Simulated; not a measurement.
A structure of In-slab on WS2 (a run towards one local minimum of the spacing) (WS2 trigonal-prismatic (1H); facing atoms over hollows or bridges; layers strained to one cell) off equilibrium:

```xyz
7
Lattice="3.1594 0.0000 0.0000 -1.5797 2.7361 0.0000 0.0000 0.0000 32.1810" Properties=species:S:1:pos:R:3 pbc="T T T"
S      1.5797     0.9120     9.0000
W      0.0000     1.8241    10.5700
S      1.5797     0.9120    12.1400
In     0.0000     0.0000    15.0400
In     0.0000     1.8241    17.7536
In     1.5797     0.9120    20.4671
In     0.0000     0.0000    23.1806
```

Level of theory: PBE+D3(BJ) (plane waves to 420 eV, PAW). Spin–orbit coupling is left out. Its k-point mesh 15×15×1, Fermi–Dirac width 0.05 eV. A dipole correction is on.

Question: What forces act on the atoms (eV/Å, in the order given)?

Answer: 
| atom | Fx | Fy | Fz |
|---|---|---|---|
| S1 | 0.000 | 0.000 | -0.163 |
| W2 | 0.000 | 0.000 | -0.093 |
| S3 | 0.000 | 0.000 | 0.153 |
| In4 | 0.000 | 0.000 | -0.126 |
| In5 | 0.000 | 0.000 | 0.192 |
| In6 | 0.000 | 0.000 | -0.162 |
| In7 | 0.000 | 0.000 | 0.199 |
